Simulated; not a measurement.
Subject: the surface energy of the Si(100) slab with the 2×1 buckled-dimer reconstruction on both faces, the mean of its two faces. Reaction: 32 Si (diamond) → cell A.

Cell A: a slab of Si (diamond, Fd-3m) cut along (100), 32 atoms, rectangular cell of 3.87 × 7.74 Å (29.9 Å²), symmetry Pm, 20.5 Å thick under 16 Å of vacuum, in-plane vectors held at the crystal's; planes from bottom to top: Si × 2 | Si2 × 14 | Si × 2; no atoms added or missing; on each face the two outermost Si are paired into a buckled dimer (2×1 reconstruction); spin state with PBE: run without spin, k-point mesh 6×3×1.
```
Si
1.0
    3.86787     0.00000     0.00000
    0.00000     7.73573     0.00000
    0.00000     0.00000    36.78231
Si
32
Cartesian
  0.00000   0.54969  28.62041
  0.00000   2.72977  27.90586
  1.93393   0.14968  27.28513
  1.93393   3.82761  27.23882
  1.93393   1.92899  25.73893
  1.93393   5.87092  26.00176
  3.86787   1.98368  24.41743
  3.86787   5.83792  24.60846
  3.86787   3.95670  23.14504
  3.86787   7.73477  23.16060
  1.93393   3.94004  21.78440
  1.93393   7.74362  21.80204
  1.93393   5.85119  20.40201
  1.93393   1.96543  20.46441
  3.86787   5.85266  19.05021
  3.86787   1.96175  19.09467
  3.86787   7.78605  17.68747
  3.86787   3.89613  17.73404
  1.93393   7.78268  16.31790
  1.93393   3.89883  16.38171
  1.93393   2.00535  14.98097
  1.93393   5.80809  14.99815
  3.86787   2.02334  13.62427
  3.86787   5.80100  13.63545
  3.86787   3.91171  12.17390
  3.86787   7.77865  12.36526
  1.93393   3.94336  10.77962
  1.93393   7.72295  11.04311
  1.93393   5.95204   9.48788
  1.93393   1.89371   9.55162
  3.86787   6.35710   8.15453
  3.86787   0.79776   8.88087
```

Reference: Si (diamond, Fd-3m), 4 atoms in the cell, a perfect crystal on lattice vectors that match the other cells', k-point mesh 6×3×8 on the run's own vectors.

Computed with an electronic-structure code (plane waves, PAW), the program's default PAW set, cutoff 420 eV, 500 eV for r2SCAN. The structures are at rest with PBE, within the held lattices; other levels are single points on them. HSE06 runs on coarser k-point meshes, mended by the PBE difference between the two meshes. Neutral cells; Fermi-Dirac smearing of at most 0.05 eV in the solids, energies taken to zero width. The lattices are those relaxed with PBE, so at other levels the solids can be strained, which adds to the spread. Larger cells are relaxed from a start prepared with the learned potential CHGNet, on a coarser mesh till forces fall under 0.03 eV/Å, which some starts already meet. A dispersion term (D3(BJ), or D4 for r2SCAN) was computed beside these levels and is taken off wherever the name lacks it. Static lattices, no vibrational contributions. No structure search was made; lower ones may exist. Values are for these cell sizes. Cell A has symmetry Pm and got no random move, so less symmetric positions, which may lie lower, weren't tried.

**Question.** What is the computed value (PBE)?

**Answer.** 1.28 J/m², for 32 Si (diamond) → cell A.

**Question.** How does the value move with the functional?

**Answer.** 
```tsv
Method	value (J/m²)	less PBE
r2SCAN	1.47	0.19
HSE06	1.45	0.17
```

The levels span 0.19 J/m², from PBE (1.28) to r2SCAN (1.47).

The program is a code for electronic structure.
